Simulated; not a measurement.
**Amorphous Hf₁₈O₄₁Nb₂**

The cell was made by melting and quenching with the CHGNet potential and then relaxed with DFT. O atoms were pushed apart under 1.9 Å during the dynamics, to hinder bonds among them. The hot cell started wider than the set density and was brought back towards it in steps. It is the lowest in DFT energy of 2 quenches. It is a model cell: composition and starting density were chosen by hand, and all elements were melted together. No dispersion term was used.

Methods: PBE, scalar-relativistic without spin-orbit coupling; r2SCAN, scalar-relativistic without spin-orbit coupling; HSE06, scalar-relativistic without spin-orbit coupling. Geometry, pressure, stress and energy are those of the PBE run. Its sampling: a 2×2×2 Γ-centred mesh; Fermi-Dirac width 0.02 eV; no spin polarisation. Other functionals are single points at the zone centre (r2SCAN at 500 eV; exact exchange cut at the cell's faces), free to take moments where seeds were set. At PBE the levels at both edges of the gap are localised (band-tail or defect states), and the nearest spread-out levels lie 3.9 eV apart at the zone centre.

- Number of atoms in the cell = 61
- Density (held, not predicted) = 8.49 g/cm^3
- Volume per atom = 13.00 Å³
- Pressure on a 2×2×2 Γ-centred mesh = 1.48 GPa
- Largest force and stress component on that mesh (the relaxation ran on the zone centre alone) = 0.09 eV/Å and 1.6 GPa
- Energy relative to HfO2 (P2_1/c) + Nb2O5 (C2/m) (lowest mix at this level among the phases computed, not always the ambient ones) = 0.156 eV/atom
- Gap between localised states on a 2×2×2 Γ-centred mesh (PBE) = 2.71 eV
- Gap between localised states at the zone centre (PBE) = 2.74 eV
- Gap between localised states at the zone centre (r2SCAN) = 3.11 eV
- Gap between localised states at the zone centre (HSE06) = 4.21 eV

Neighbours within Hf-Hf 3.34 Å, Hf-O 2.76 Å, Hf-Nb 3.23 Å, O-O 1.58 Å, O-Nb 2.53 Å, Nb-Nb 3.12 Å count as bonded. Two cations that share two anions don't count as bonded, nor two that share one unless they lie closer than Hf-Hf 3.25 Å, Hf-Nb 3.15 Å, Nb-Nb 3.04 Å.

```yaml
Mean coordination of Hf by anions: 6.22 (2 with 5, 11 with 6, 4 with 7, 1 with 8)
Mean coordination of O: 3.02 (6 with 2, 28 with 3, 7 with 4)
Mean coordination of Nb by anions: 6.00 (2 with 6)
Mean Hf-O bond: 2.138 Å (spread 0.133 Å, 112 counted)
Mean O-Nb bond: 2.003 Å (spread 0.048 Å, 12 counted)
```

Its density started from a set value of 8.49 g/cm³. The quench (nominally 300 K/ps over its main leg) was far faster than any real one, so the model tends to hold more defects than a real film. One small periodic cell is one sample of the glass; other quenches scatter about these values. The volume was held where the preparation left it and the shape relaxed, at a PBE pressure of 1.5 GPa. Stress components on the final sampling reach 1.6 GPa.
